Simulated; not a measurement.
The parent structure is CsPbBr3 in the cubic perovskite structure (space group Pm-3m, No. 221; a = 6.003 Å). Axes: x, y, z lie along the cube axes.

Level of theory: PBE (PAW; 420 eV plane waves; without spin-orbit coupling).

Base values:

```
Quantity    Value
--------  -------
Band gap  1.78 eV
```

Now apply this change: tensor shear ε_xz = −2.02 % (engineering shear γ = -0.0404), atoms relaxed at fixed cell.

Question: What happens to the band gap?

Answer: The band gap shrinks by 0.055 eV to 1.73 eV.

Question: Estimate the effect on the stress.

Answer: The stress (xx, yy, zz, yz, xz, xy; compression positive) comes out as (0.00, 0.00, 0.00, 0.00, 0.18, 0.00) GPa.

Question: How does this affect the energy relative to the base?

Answer: The energy grows by 1.0 meV/atom.

Spin-orbit coupling, missing from the scalar runs, can matter with Pb. The cells carry an imposed strain or load. No phonon test of stability was made. Many cubic perovskites are stable only at high temperature; tilts and polar distortions were not tested. This is not the structure that CsPbBr3 has at room temperature and ambient pressure.
